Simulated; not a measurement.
InSe: hypothetical crystals stacked from two-atom In–Se sheets

The parent structure is InSe in the beta-GaS type structure (space group P6_3/mmc, No. 194; a = 4.0321 Å, c = 16.7641 Å; layered, stacked along the Cartesian z axis).

Each "layer" of the candidates is a two-atom In–Se sheet, half of the parent's Se–In–In–Se layer, so the In–In bonds are lost and the energies are not those of sliding whole InSe layers. Each candidate is fully relaxed, and the sheets bond into three-dimensional crystals: (a) ends in P6_3/mmc with Se straight above Se and six neighbours to each atom (NiAs type with In and Se swapped), (b) stays in P6_3mc with four neighbours (wurtzite-like), and (c) ends in P6_3/mmc with In straight above In and six neighbours (NiAs type). Shifts [u, v] are in units of the layer's in-plane vectors (at 120° in hexagonal layers), while a₁, a₂ are such vectors taken at 60°.

The values are results of PBE-D3(BJ) (PAW, spin-orbit coupling left out), not measurements.

Candidates:
(a) two layers a cell, second turned by 180° and shifted by 2(a₁+a₂)/3, start P6_3mc
(b) two layers a cell, second turned by 180° and shifted by [0, 0], start P6_3mc
(c) two layers a cell, second turned by 180° and shifted by (a₁+a₂)/3, start P6_3mc

Notes on the quantities. energy relative to the base: σ→0; to 0.01 eV only: unlike meshes or grids.

**Question.** Order them by energy relative to the base, lowest first.

**Answer.** (c) two layers a cell, second turned by 180° and shifted by (a₁+a₂)/3, start P6_3mc (+0.05 eV/atom), (a) two layers a cell, second turned by 180° and shifted by 2(a₁+a₂)/3, start P6_3mc (+0.09 eV/atom), (b) two layers a cell, second turned by 180° and shifted by [0, 0], start P6_3mc (+0.20 eV/atom)

Stability against distortions was not tested. All final runs are without spin polarisation.
